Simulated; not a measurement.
Start of a relaxation of (BeSe)4/(ZnS)5 zinc blende (111) superlattice on BeSe:

```yaml
crystal:
  lattice:
    - [3.66144, 0.00000, 0.00000]
    - [-1.83072, 3.17090, 0.00000]
    - [0.00000, 0.00000, 28.23041]
  atoms:
    - { symbol: Be, position: [0.00000, 0.00000, 0.00000] }
    - { symbol: Se, position: [0.00000, 0.00000, 0.07942] }
    - { symbol: Be, position: [0.33333, 0.66667, 0.10590] }
    - { symbol: Se, position: [0.33333, 0.66667, 0.18532] }
    - { symbol: Be, position: [0.66667, 0.33333, 0.21180] }
    - { symbol: Se, position: [0.66667, 0.33333, 0.29122] }
    - { symbol: Be, position: [0.00000, 0.00000, 0.31769] }
    - { symbol: Se, position: [0.00000, 0.00000, 0.39712] }
    - { symbol: Zn, position: [0.33333, 0.66667, 0.42477] }
    - { symbol: S, position: [0.33333, 0.66667, 0.51123] }
    - { symbol: Zn, position: [0.66667, 0.33333, 0.54005] }
    - { symbol: S, position: [0.66667, 0.33333, 0.62651] }
    - { symbol: Zn, position: [0.00000, 0.00000, 0.65533] }
    - { symbol: S, position: [0.00000, 0.00000, 0.74179] }
    - { symbol: Zn, position: [0.33333, 0.66667, 0.77061] }
    - { symbol: S, position: [0.33333, 0.66667, 0.85707] }
    - { symbol: Zn, position: [0.66667, 0.33333, 0.88589] }
    - { symbol: S, position: [0.66667, 0.33333, 0.97235] }
```

All values below come from PBE (plane waves to 420 eV, PAW). No spin–orbit coupling. Its k-point mesh 9×9×1, Fermi–Dirac width 0.01 eV.

Held fixed: cell quantities a, b, angles; free forces relaxed under 0.02 eV/Å.

Problem. What does it relax into, and how much energy is released?

Solution. The energy falls by 0.484 eV, and the end has space group P3m1, which the start had and the run cannot lower.

```yaml
crystal:
  lattice:
    - [3.66144, 0.00000, 0.00000]
    - [-1.83072, 3.17090, 0.00000]
    - [0.00000, 0.00000, 28.20513]
  atoms:
    - { symbol: Be, position: [0.00000, 0.00000, 0.99577] }
    - { symbol: Se, position: [0.00000, 0.00000, 0.07533] }
    - { symbol: Be, position: [0.33333, 0.66667, 0.10198] }
    - { symbol: Se, position: [0.33333, 0.66667, 0.18128] }
    - { symbol: Be, position: [0.66667, 0.33333, 0.20794] }
    - { symbol: Se, position: [0.66667, 0.33333, 0.28728] }
    - { symbol: Be, position: [0.00000, 0.00000, 0.31374] }
    - { symbol: Se, position: [0.00000, 0.00000, 0.39264] }
    - { symbol: Zn, position: [0.33333, 0.66667, 0.43109] }
    - { symbol: S, position: [0.33333, 0.66667, 0.51325] }
    - { symbol: Zn, position: [0.66667, 0.33333, 0.54539] }
    - { symbol: S, position: [0.66667, 0.33333, 0.62815] }
    - { symbol: Zn, position: [0.00000, 0.00000, 0.66030] }
    - { symbol: S, position: [0.00000, 0.00000, 0.74306] }
    - { symbol: Zn, position: [0.33333, 0.66667, 0.77520] }
    - { symbol: S, position: [0.33333, 0.66667, 0.85796] }
    - { symbol: Zn, position: [0.66667, 0.33333, 0.89022] }
    - { symbol: S, position: [0.66667, 0.33333, 0.97347] }
```
